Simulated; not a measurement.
Migration barriers of vacancies in aluminides, a silicide and a phosphide: PBE bands (plane waves to 420 eV, PAW, climbing-image NEB) beside r2SCAN single points (500 eV) at the PBE geometries. Forward barriers of single hops from the lowest site run (in NbP the end lies 0.02 eV lower, though the two P sites are equivalent in the perfect crystal: the supercell breaks that symmetry), static nuclei, no finite-size correction. The rows are a random draw from the bands that converged and passed our checks of state and shape. Saddle orders were checked for a part of the study's bands only and are not shown. Vacancies start on their lattice site; split forms were not set up.

```json
[
 {"Defect": "Al vacancy in ZrAl3 (Pm-3m), charge 0", "Route": "a nearby Al jumps into the vacancy", "Hop (Å), direction in the unit cell": "2.76 along (0.48, -0.48, 0.00)", "End over start, densest mesh run (eV)": "0.00", "Cell and PBE mesh": "32 sites, 2×2×2 shifted", "r2SCAN k-points": "same mesh", "PBE (eV)": "0.82"},
 {"Defect": "Cu vacancy in Al2Cu (I4/mcm), charge 0", "Route": "Al jumps into the vacancy from a site of another element", "Hop (Å), direction in the unit cell": "2.23 along (0.29, 0.14, 0.23)", "End over start, densest mesh run (eV)": "0.72", "Cell and PBE mesh": "48 sites, 2×3×2 shifted", "r2SCAN k-points": "same mesh", "PBE (eV)": "0.81"},
 {"Defect": "Al vacancy in ScAl3 (Pm-3m), charge 0", "Route": "Sc jumps into the vacancy from a site of another element", "Hop (Å), direction in the unit cell": "2.71 along (0.47, 0.00, 0.47)", "End over start, densest mesh run (eV)": "1.33", "Cell and PBE mesh": "32 sites, 2×2×2 shifted", "r2SCAN k-points": "same mesh", "PBE (eV)": "1.90"},
 {"Defect": "Al vacancy in Al2Cu (I4/mcm), charge 0", "Route": "a nearby Al jumps into the vacancy", "Hop (Å), direction in the unit cell": "2.56 along (0.31, -0.29, 0.00)", "End over start, densest mesh run (eV)": "0.00", "Cell and PBE mesh": "48 sites, 2×3×2 shifted", "r2SCAN k-points": "same mesh", "PBE (eV)": "0.38"},
 {"Defect": "Ti vacancy in TiSi2 (Cmcm), charge 0", "Route": "a nearby Ti jumps into the vacancy", "Hop (Å), direction in the unit cell": "3.30 along (0.00, 0.20, 0.51)", "End over start, densest mesh run (eV)": "0.00", "Cell and PBE mesh": "72 sites, 2×1×2 shifted along a and c", "r2SCAN k-points": "same mesh", "PBE (eV)": "4.68"},
 {"Defect": "P vacancy in NbP (I4_1md), charge 0", "Route": "a nearby P jumps into the vacancy", "Hop (Å), direction in the unit cell": "3.22 along (-0.48, 0.00, 0.24)", "End over start, densest mesh run (eV)": "-0.02", "Cell and PBE mesh": "48 sites, 2×2×2 shifted", "r2SCAN k-points": "same mesh", "PBE (eV)": "2.07"},
 {"Defect": "Ti vacancy in TiSi2 (Cmcm), charge 0", "Route": "a nearby Ti jumps into the vacancy", "Hop (Å), direction in the unit cell": "3.54 along (-1.00, 0.00, 0.00)", "End over start, densest mesh run (eV)": "0.00", "Cell and PBE mesh": "72 sites, 2×1×2 shifted along a and c", "r2SCAN k-points": "same mesh", "PBE (eV)": "5.69"},
 {"Defect": "Ti vacancy in TiAl (P4/mmm), charge 0", "Route": "a nearby Ti jumps into the vacancy", "Hop (Å), direction in the unit cell": "2.73 along (0.00, -0.97, 0.00)", "End over start, densest mesh run (eV)": "0.00", "Cell and PBE mesh": "36 sites, 2×2×2 shifted", "r2SCAN k-points": "same mesh", "PBE (eV)": "1.32"}
]
```

Q: What does r2SCAN give for each row, and how does it differ from PBE over these rows?

A: In the order of the rows: 0.88, 0.74, 2.04, 0.52, 4.90, 2.25, 5.82, 1.46 eV. Against PBE it lies higher in 7 of 8 rows and lower in 1 (differences over 0.03 eV). The mean difference is +0.12 eV (median +0.14) and the mean size 0.14 eV; the largest, +0.22 eV, is in row 5.
